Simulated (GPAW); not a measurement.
## Input and output of a self-consistent single point for YBiO2F2 (P-4m2, 6 atoms in the cell) (GPAW)

Computed with PBEsol, GPAW PAW datasets PBEsol (made by gpaw-setup) (plane waves; GPAW 25.7.0).

Input as run:

```python
from ase import Atoms
from ase.units import GPa
from gpaw import GPAW, PW

atoms = Atoms(['Y', 'Bi', 'O', 'O', 'F', 'F'],
              cell=[[3.949684, 0.000000, 0.000000],
                    [0.000000, 3.949684, 0.000000],
                    [0.000000, 0.000000, 5.645130]],
              positions=[[0.000000, 0.000000, 0.000000],
                         [1.974842, 1.974842, 2.822565],
                         [0.000000, 1.974842, 4.209178],
                         [1.974842, 0.000000, 1.435952],
                         [0.000000, 1.974842, 1.239783],
                         [1.974842, 0.000000, 4.405347]],
              pbc=True)

calc = GPAW(mode=PW(900),
            xc='PBEsol',
            kpts=(5, 5, 3),
            occupations={'name': 'fixed-uniform'},
            nbands=-6,
            convergence={'density': 1e-05, 'energy': 1e-05, 'bands': -4},
            symmetry={'symmorphic': False, 'tolerance': 0.0005},
            maxiter=120)

atoms.calc = calc

energy = atoms.get_potential_energy()
print('Energy (eV):', round(energy, 6))
forces = atoms.get_forces()
print('Forces (eV/Ang):')
print(forces.round(5))
stress = atoms.get_stress()
print('Stress (GPa, Voigt):', (stress / GPa).round(4))
```

Output (repeated stretches shortened):

```
Input parameters:
  convergence: {bands: -4,
                density: 1e-05,
                energy: 1e-05}
  kpts: [5 5 3]
  maxiter: 120
  mode: {ecut: 900.0000000000001,
         name: pw}
  nbands: -6
  occupations: {name: fixed-uniform}
  symmetry: {symmorphic: False,
             tolerance: 0.0005}
  xc: PBEsol

species:
  Y:
    name: Yttrium
    Z: 39.0
    valence: 11
    core: 28
    charge: 0.0
    file: Y.PBEsol.gz

    # Using partial waves for Y as LCAO basis

  Bi:
    name: Bismuth
    Z: 83.0
    valence: 15
    core: 68
    charge: 0.0
    file: Bi.PBEsol.gz

    # Using partial waves for Bi as LCAO basis

  O:
    name: Oxygen
    Z: 8.0
    valence: 6
    core: 2
    charge: 0.0
    file: O.PBEsol.gz

    # Using partial waves for O as LCAO basis

  F:
    name: Fluorine
    Z: 9.0
    valence: 7
    core: 2
    charge: 0.0
    file: F.PBEsol.gz

    # Using partial waves for F as LCAO basis

Reference energy: -686211.295113  # eV

Spin-paired calculation

Convergence criteria:
 Maximum [total energy] change in last 3 cyles: 1e-05 eV / valence electron
 Maximum integral of absolute [dens]ity change: 1e-05 electrons / valence electron
 Maximum integral of absolute [eigenst]ate change: 4e-08 eV^2 / valence electron
 Maximum number of scf [iter]ations: 120

Symmetries present (total): 8
Symmetries with fractional translations: 0
75 k-points: 5 x 5 x 3 Monkhorst-Pack grid
12 k-points in the irreducible part of the Brillouin zone
       k-points in crystal coordinates                weights
   0:     0.00000000    0.00000000    0.00000000          1/75
   1:     0.00000000    0.00000000    0.33333333          2/75
   2:     0.20000000    0.00000000    0.00000000          4/75
   [... 7 lines left out ...]
          ...
  11:     0.40000000    0.40000000    0.33333333          8/75

Wave functions: Plane wave expansion
  Cutoff energy: 900.000 eV
  Number of coefficients (min, max): 5381, 5447
  Pulay-stress correction: 0.000000 eV/Ang^3 (de/decut=0.000000)

Occupation numbers: # Uniform distribution of occupation numbers

Eigensolver

Densities:
  Coarse grid: 28*28*40 grid
  Fine grid: 56*56*80 grid
  Total Charge: 0.000000

Density mixing:
  Method: separate
  Backend: pulay
  Linear mixing parameter: 0.05
  old densities: 5
  Damping of long wavelength oscillations: 50

Hamiltonian:
  XC and Coulomb potentials evaluated on a 56*56*80 grid
  External potential:
    NoExternalPotential

XC parameters: PBEsol with 2 nearest neighbor stencil

Number of atoms: 6
Number of atomic orbitals: 38
Number of bands in calculation: 32
Number of valence electrons: 52
Bands to converge: 28

Density initialized from atomic densities
  32 bands from LCAO basis set

Atomic positions and initial magnetic moments

Positions:
   0 Y      0.000000    0.000000    0.000000    ( 0.0000,  0.0000,  0.0000)
   1 Bi     1.974842    1.974842    2.822565    ( 0.0000,  0.0000,  0.0000)
   2 O      0.000000    1.974842    4.209178    ( 0.0000,  0.0000,  0.0000)
   3 O      1.974842    0.000000    1.435952    ( 0.0000,  0.0000,  0.0000)
   4 F      0.000000    1.974842    1.239783    ( 0.0000,  0.0000,  0.0000)
   5 F      1.974842    0.000000    4.405347    ( 0.0000,  0.0000,  0.0000)

Unit cell:
           periodic     x           y           z      points  spacing
  1. axis:    yes    3.949684    0.000000    0.000000    28     0.1411
  2. axis:    yes    0.000000    3.949684    0.000000    28     0.1411
  3. axis:    yes    0.000000    0.000000    5.645130    40     0.1411

  Lengths:   3.949684   3.949684   5.645130
  Angles:   90.000000  90.000000  90.000000

Effective grid spacing dv^(1/3) = 0.1411

     iter     time        total  log10-change:
                         energy   eigst   dens
iter:   1 --:--:--   -47.074915   -0.05
iter:   2 --:--:--   -45.489421   -1.18  -0.99
iter:   3 --:--:--   -41.900942   -0.26  -1.05
iter:   4 --:--:--   -41.928056   -1.51  -1.37
iter:   5 --:--:--   -41.944858   -1.28  -1.42
iter:   6 --:--:--   -41.810965   -1.37  -1.66
iter:   7 --:--:--   -41.770878   -1.44  -1.91
iter:   8 --:--:--   -41.766000   -2.44  -2.08
iter:   9 --:--:--   -41.765509   -2.77  -2.55
iter:  10 --:--:--   -41.764871   -2.82  -2.55
iter:  11 --:--:--   -41.763744   -3.49  -2.82
iter:  12 --:--:--   -41.763477   -4.33  -3.08
iter:  13 --:--:--   -41.763387c  -4.75  -3.33
iter:  14 --:--:--   -41.763423c  -4.83  -3.45
iter:  15 --:--:--   -41.763423c  -5.71  -3.82
iter:  16 --:--:--   -41.763421c  -4.97  -3.86
iter:  17 --:--:--   -41.763417c  -6.35  -3.88
iter:  18 --:--:--   -41.763419c  -5.88  -4.13
iter:  19 --:--:--   -41.763417c  -6.20  -4.15
iter:  20 --:--:--   -41.763420c  -5.77  -4.30
iter:  21 --:--:--   -41.763416c  -6.02  -4.11
iter:  22 --:--:--   -41.763416c  -6.31  -4.68
iter:  23 --:--:--   -41.763416c  -7.48c -4.85
iter:  24 --:--:--   -41.763416c  -8.25c -4.94
iter:  25 --:--:--   -41.763416c  -8.10c -4.98
iter:  26 --:--:--   -41.763416c  -7.79c -5.04c

Converged after 26 iterations.

Dipole moment: (-0.000000, -0.000000, 0.000000) |e|*Ang

Energy contributions relative to reference atoms: (reference = -686211.295113)

Kinetic:        +44.696218
Potential:      -47.525274
External:        +0.000000
XC:             -37.562832
Entropy (-ST):   +0.000000
Local:           -1.371528
SIC:             +0.000000
--------------------------
Free energy:    -41.763416
Extrapolated:   -41.763416

Showing only first 2 kpts
 Kpt  Band  Eigenvalues  Occupancy
  0    24      4.00305    2.00000
  0    25      4.36360    2.00000
  0    26      8.65960    0.00000
  0    27      9.78552    0.00000

  1    24      4.05605    2.00000
  1    25      4.57926    2.00000
  1    26      7.91788    0.00000
  1    27     10.11980    0.00000

Fermi level: 6.68484

Gap: 2.466 eV
Transition (v -> c):
  (s=0, k=11, n=25, [0.40, 0.40, 0.33]) -> (s=0, k=1, n=26, [0.00, 0.00, 0.33])
Direct/indirect transitions are different
Direct gap: 3.339 eV
Transition at: (s=0, k=1, n=25, [0.00, 0.00, 0.33])
Energy (eV): -41.763416

Forces in eV/Ang:
  0 Y     0.00000    0.00000    0.00000
  1 Bi    0.00000    0.00000    0.00000
  2 O     0.00000    0.00000    0.03834
  3 O     0.00000    0.00000   -0.03834
  4 F     0.00000    0.00000   -0.22267
  5 F     0.00000    0.00000    0.22267

Stress tensor:
     0.052400     0.000000     0.000000
     0.000000     0.052400     0.000000
     0.000000     0.000000     0.049172
Stress (GPa, Voigt): [8.3954 8.3954 7.8782 0.     0.     0.    ]
```

The run converged in 26 iterations. GPAW prints stress with tension positive.

The starting cell comes from a database of computed structures (which also holds hypothetical and non-ambient phases and stackings), without a prior relaxation at this level. Its lattice was rescaled by a random factor within 2.5 % of one. Spin-orbit coupling is off. The printed gaps compare only the points of the 5 x 5 x 3 mesh, which has none on the zone boundary. Both band edges fall on its outermost points along z, so the true gap of this cell at this level is probably smaller.

Cost on one core of a shared machine: roughly half a minute.
